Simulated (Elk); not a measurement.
Elk run on Ba (Im-3m, 1 atom in the cell): self-consistent single point.

Method: PBE, all-electron FP-LAPW, Elk's shipped species files, APW+lo basis with extra local orbitals run with Elk 10.2.4.

The change in words: lattice scaled by 0.98; swidth: 0.00367493 Ha → 0.00183747 Ha; ngridk: 9 9 9 → 5 5 5. Reference geometry:
```xyz
1
Lattice="-2.4975 2.4975 2.4975 2.4975 -2.4975 2.4975 2.4975 2.4975 -2.4975" Properties=species:S:1:pos:R:3 pbc="T T T"
Ba     0.0000     0.0000     0.0000
```

Reference input (self-consistent single point, DFT, PBE, all-electron FP-LAPW, Elk's shipped species files, APW+lo basis with extra local orbitals): xctype = 20; rgkmax = 8; stype = 3; swidth = 0.00367493 Ha; ngridk = 9 9 9; gmaxvr = 14 1/bohr; nxlo = 2; lorbcnd = true; lmaxi = 2. This run's input differs from it in these lines:

```diff
@@ -25,8 +25,8 @@
 swidth
-  0.00367493
+  0.00183747
 
 avec
-   -4.7194965099    4.7194965099    4.7194965099
-    4.7194965099   -4.7194965099    4.7194965099
-    4.7194965099    4.7194965099   -4.7194965099
+   -4.6251065797    4.6251065797    4.6251065797
+    4.6251065797   -4.6251065797    4.6251065797
+    4.6251065797    4.6251065797   -4.6251065797
 
@@ -39,3 +39,3 @@
 ngridk
-  9 9 9
+  5 5 5
```

The program printed (abridged):

```
│ Self-consistent loop started │
│ Loop number : 1 │
 total energy                :     -8142.92196683
│ Loop number : 2 │
 total energy                :     -8142.90603889
RMS change in Kohn-Sham potential (target) :   0.9000487012E-01 (  0.1000000000E-05)
Absolute change in total energy (target)   :   0.1592794312E-01 (  0.1000000000E-03)
│ Loop number : 3 │
 total energy                :     -8142.44541013
RMS change in Kohn-Sham potential (target) :   0.7677072293E-01 (  0.1000000000E-05)
Absolute change in total energy (target)   :   0.4646107482     (  0.1000000000E-03)
│ Loop number : 4 │
   [... lines left out ...]
Absolute change in total energy (target)   :   0.5109025769E-03 (  0.1000000000E-03)
│ Loop number : 13 │
 total energy                :     -8139.44814299
RMS change in Kohn-Sham potential (target) :   0.1216039411E-06 (  0.1000000000E-05)
Absolute change in total energy (target)   :   0.1223361442E-03 (  0.1000000000E-03)
│ Loop number : 14 │
 total energy                :     -8139.44814194
RMS change in Kohn-Sham potential (target) :   0.3595665691E-07 (  0.1000000000E-05)
Absolute change in total energy (target)   :   0.3163332531E-04 (  0.1000000000E-03)
Convergence targets achieved

│ Loop number : 15 │

Energies :
 Fermi                       :     0.184712025651
 total energy                :     -8139.44814090

Density of states at Fermi energy :    33.52416585
 (states/Hartree/unit cell)

Estimated indirect band gap :   0.9957099396E-02
 from k-point      9 to k-point      6
Estimated direct band gap   :   0.3041459237E-01
 at k-point      8

Charges :
 core                        :    36.00000000
 valence                     :    20.00000000
 interstitial                :    2.341875958
 muffin-tins (core leakage)
  species :    1 (Ba)
   atom    1                 :    53.65812404     (  0.5285723780E-05)
 total in muffin-tins        :    53.65812404
 total calculated charge     :    55.99850678
 total charge                :    56.00000000
 error                       :   0.1493217305E-02

│ Self-consistent loop stopped │
```

The run converged in 15 iterations. The count includes the last loop, which Elk runs after its targets are met. Against the reference run the free energy rises by 15.2 meV/atom. This isn't the energy of compression: the smearing width and k-mesh changed too, and the narrower smearing makes the electronic entropy term less negative, from -0.00166 to -0.00033 Ha, which is more than the whole rise.

The starting cell has typed, rounded lattice constants, without a prior relaxation at this level. Its lattice was rescaled by up to half a per cent. For this run, on top of that: lattice scaled by 0.98. Values depend on the basis (sphere radii, cutoffs, local orbitals), which need not be converged. The log's line on a gap gives a spacing of levels on this mesh, which the program prints for metals too.
